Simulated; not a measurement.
W under a change: 1 layer

Consider W in the bcc (W type) structure (space group Im-3m, No. 229; a = 3.1837 Å). Axes: x, y, z lie along the cube axes.

It is then changed as follows: a free-standing slab of 1 layer (1 atom, 1 a layer) is cut normal to [110], with 15 Å of vacuum and the in-plane cell held at bulk; forces were under the threshold from the start, so the atoms kept their bulk positions.

The values are results of PBE/PAW, no SOC, earlier PAW set, not measurements. Settings: 18×18×1 k-points, 0.05 eV Fermi–Dirac smearing, for the changed cell.

| quantity | base | changed | shift |
|---|---|---|---|
| layer's space group (with vacuum) | – | Cmmm (No. 65) | – |
| band gap | zero | zero | – |

Cost of the whole job for the changed cell (relaxation, final SCF and bands): very roughly 12 core-seconds.

No phonon test of stability was made. All final runs are without spin polarisation.
